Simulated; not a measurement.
# PtS2: uniaxial strain ε_xx = −0.68 %

Take PtS₂ in the CdI2 type structure (space group P-3m1, No. 164; a = 3.560 Å, c = 4.382 Å; relaxed with 0.1 eV smearing; PBEsol-D3(BJ) pulls the layers together, so c is far shorter than in real layered PtS₂) as the base. Axes: x lies along a and z along c of the hexagonal cell.

Perturbation: the cell is compressed by 0.68 % along x with no lateral relaxation, atoms relaxed at fixed cell.

All numbers come from PBEsol-D3(BJ), scalar-relativistic without spin-orbit coupling. Γ-centred 19×19×13 mesh, Fermi–Dirac width 0.1 eV.

Volume per atom: 15.92 Å³ (base 16.03 Å³)
Space group: C2/m (No. 12) (base P-3m1 (No. 164))
Shortest interatomic distance: 2.369 Å (base 2.374 Å)
Energy relative to the base (free energy F): +0.6 meV/atom
Pressure (mean of the normal stresses, compression positive): 0.9 GPa (base 0.0 GPa)
Band gap: zero (base zero)
Stress (xx, yy, zz, yz, xz, xy; compression positive): (1.8, 0.5, 0.3, 0.3, 0.0, 0.0) GPa

Final structure:

```
CELL_PARAMETERS angstrom
      3.53534     0.00000     0.00000
     -1.76767     3.08266     0.00000
      0.00000     0.00000     4.38228
ATOMIC_POSITIONS crystal
  Pt 0.00000 0.00000 0.00000
  S  0.66715 0.33429 0.27265
  S  0.33285 0.66571 0.72735
```

Whether these cells are dynamically stable was not tested. All final runs are without spin polarisation. Real layered PtS2 is a semiconductor: the zero gap belongs to this collapsed cell, and the stresses too are those of the collapsed cell.
